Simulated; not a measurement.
Take ZnS in the zinc blende structure (space group F-43m, No. 216; a = 5.357 Å) as the base. Axes: x, y, z lie along the cube axes.

All numbers come from PBEsol, PAW, 420 eV (no SOC), earlier PAW set.

Now apply this change: tensor shear ε_xy = −1.38 % (engineering shear γ = -0.0276); the atoms relax in the strained cell.

Estimate the effect on the largest internal atomic displacement.

The largest internal atomic displacement amounts to 0.014 Å.

Estimate the effect on the stress.

The stress (xx, yy, zz, yz, xz, xy; compression positive) amounts to (0.00, 0.00, -0.02, 0.00, 0.00, 1.34) GPa.

No phonon test of stability was made.
